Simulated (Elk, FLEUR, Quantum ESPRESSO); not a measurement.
Ho₃In (Pm-3m, 4 atoms in the cell) computed with different codes at matched settings

Self-consistent single point.

```yaml
crystal:
  lattice:
    - [4.80485, 0.00000, 0.00000]
    - [0.00000, 4.80485, 0.00000]
    - [0.00000, 0.00000, 4.80485]
  atoms:
    - { symbol: Ho, position: [0.50000, 0.00000, 0.00000], spin: 4.0 }
    - { symbol: Ho, position: [0.00000, 0.50000, 0.00000], spin: 4.0 }
    - { symbol: Ho, position: [0.00000, 0.00000, 0.50000], spin: 4.0 }
    - { symbol: In, position: [0.50000, 0.50000, 0.50000] }
```
(The spins are starting values, not results.)

All programs got the same cell, k-point mesh and kind of occupations, and a ferromagnetic start, set in each program's own way and not equally large in all (in Elk's words: spinpol = true; swidth = 0.00367493 Ha); potentials, basis and cutoffs are each program's usual ones.

| code | model | size of the net moment (μB/atom) | cutoff |
|---|---|---|---|
| Elk | LDA (PW92), all-electron FP-LAPW, Elk's shipped species files, APW+lo basis with extra local orbitals | 2.63 | rgkmax 8 |
| Quantum ESPRESSO | LDA (PZ), SSSP 1.1.2 efficiency (PBE) pseudopotentials | 0.05 | 55 Ry |
| FLEUR | LDA (Perdew-Zunger), all-electron FLAPW (FLEUR), scalar-relativistic valence | 2.61 | Kmax 3.8 1/bohr |

Quantum ESPRESSO's run ended in another self-consistent state: it nearly lost its moments (about 0.06 μB on each Ho), while Elk and FLEUR stayed ferromagnetic with about 3.5 μB on each Ho. Which state is lower within Quantum ESPRESSO was not tested.

The spread over the programs that give each value: size of the net moment within 2.58 μB/atom.

The starting cell comes from a database of computed structures (which also holds hypothetical and non-ambient phases and stackings), without a prior relaxation at this level. On Elk's run: Spin-orbit coupling is off. The magnetic order is the one reached from the typed start; others were not searched systematically. With U or open f shells several self-consistent states can exist. The f electrons are in the valence without U or exact exchange, which can misplace them near the Fermi level. Spin-orbit terms, which matter for f shells, are left out. Values depend on the basis (sphere radii, cutoffs, local orbitals), which need not be converged.

Why do the programs differ, and what cannot be compared?

The large difference in the net moment is one between two magnetic states, not a measure of the programs' precision. Small differences within one state can come from the potentials, where these differ, and from what each basis and cutoff leave unconverged. The zero of total energies and Fermi levels follows the potentials and each program's conventions, so they are not compared here. Elk and FLEUR treat all electrons, but the usual bases taken here (sphere radii, linearisation, local orbitals, empty states) were not tested for convergence, so the values are no reference for the others. The same LDA comes in different parametrisations, which differ slightly. Site moments depend on each program's spheres or projections; the total moment of the cell does not.

Left out of this page: unnamed code (with a known weakness of the program); GPAW (failed or unconverged).
